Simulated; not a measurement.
Start of a relaxation of polar orthorhombic HfO2 with two In and one O vacancy, 48 sites, prepared with a machine-learned potential:

```xyz
47
Lattice="10.5877 0.0000 0.0000 0.0000 10.1382 0.0000 0.0000 0.0000 5.1012" Properties=species:S:1:pos:R:3 pbc="T T T"
In     2.6989     3.6803     1.4002
Hf     2.8117     8.7910     1.3695
Hf     8.0965     3.7151     1.2924
Hf     8.1735     8.8319     1.3112
In     5.1535     3.6725     3.7516
Hf     5.1124     8.8629     3.9313
Hf    10.3880     3.6991     3.8692
Hf    10.4310     8.7585     3.8740
Hf     2.4602     1.3569     3.9125
Hf     2.4790     6.4188     3.8876
Hf     7.7648     1.3467     3.8630
Hf     7.7735     6.3968     3.8933
Hf     0.1655     1.3325     1.3545
Hf     0.1977     6.4008     1.3324
Hf     5.4533     1.3786     1.3120
Hf     5.5587     6.6247     1.4157
O      4.5705     9.7884     0.6172
O      9.8279     4.7554     0.5698
O      9.8821     9.8017     0.5588
O      3.4573     4.8504     3.0992
O      3.3211     9.7635     3.2119
O      8.6381     4.7261     3.1210
O      8.6802     9.8104     3.1180
O      0.7338     0.2832     3.1290
O      0.7292     5.3786     3.1207
O      6.0059     0.3288     3.1265
O      6.0578     5.4774     3.0665
O      1.9566     0.3371     0.6238
O      1.9508     5.4373     0.5467
O      7.2134     0.3229     0.5619
O      7.0656     5.3654     0.5360
O      1.3404     2.6667     2.6618
O      1.4435     7.7540     2.5949
O      6.7658     2.6443     2.5120
O      6.7553     7.8268     2.5890
O      1.1127     2.6374     0.0342
O      1.2417     7.8008     0.0537
O      6.5204     2.7064     0.0205
O      6.5669     7.8404     0.0489
O      3.8860     2.4703     0.0506
O      3.9298     7.3239     0.1190
O      9.1156     2.3585     0.0353
O      9.1697     7.4045     0.0546
O      4.0103     2.1897     2.5863
O      4.1214     7.5073     2.6477
O      9.3519     2.3508     2.5829
O      9.3843     7.4143     2.5972
```

Calculation: PBE (plane waves to 420 eV, PAW). Scalar-relativistic, without spin–orbit coupling. Its k-point mesh 2×2×4, Fermi–Dirac width 0.01 eV.

Held fixed: nothing of the cell; free forces relaxed under 0.03 eV/Å.

Task: What does it relax into, and how much energy is released?

Result: The energy falls by 0.154 eV, and the end has space group P1.

```xyz
47
Lattice="10.5900 0.0531 -0.0306 0.0509 10.1870 0.0281 -0.0147 0.0141 5.1322" Properties=species:S:1:pos:R:3 pbc="T T T"
In     2.6789     3.6848     1.4271
Hf     2.8549     8.8406     1.3927
Hf     8.1010     3.7669     1.2790
Hf     8.2181     8.9112     1.3073
In     5.1557     3.7178     3.7424
Hf     5.1469     8.9515     3.9662
Hf    10.4003     3.7794     3.8692
Hf    10.4702     8.8646     3.8796
Hf     2.4586     1.3884     3.9471
Hf     2.5235     6.4528     3.9105
Hf     7.7603     1.3999     3.8649
Hf     7.8050     6.4664     3.9158
Hf     0.1469     1.3302     1.3675
Hf     0.2322     6.4261     1.3397
Hf     5.4470     1.4262     1.2883
Hf     5.6156     6.7102     1.4551
O      4.6079     9.8692     0.6375
O      9.8367     4.8335     0.5488
O      9.9326     9.8853     0.5632
O      3.5050     4.9136     3.0387
O      3.3513     9.8344     3.2679
O      8.6620     4.8071     3.1148
O      8.7177     9.9025     3.1356
O      0.7164     0.3082     3.1704
O      0.7644     5.4053     3.1341
O      5.9922     0.3797     3.1408
O      6.0934     5.5365     3.0899
O      1.9584     0.3609     0.6553
O      1.9867     5.4435     0.5265
O      7.2160     0.3863     0.5553
O      7.0504     5.4297     0.5355
O      1.3321     2.6996     2.6972
O      1.4821     7.8044     2.6311
O      6.7644     2.7047     2.5087
O      6.8072     7.9101     2.6269
O      1.1085     2.6492     0.0604
O      1.2929     7.8460     0.0768
O      6.5227     2.7849    -0.0010
O      6.6245     7.9366     0.0696
O      3.9028     2.5532     0.0474
O      3.9811     7.3498     0.1398
O      9.1212     2.4059     0.0230
O      9.2200     7.4804     0.0438
O      3.9968     2.2136     2.5984
O      4.1622     7.5832     2.6880
O      9.3497     2.4114     2.5871
O      9.4352     7.4992     2.5983
```
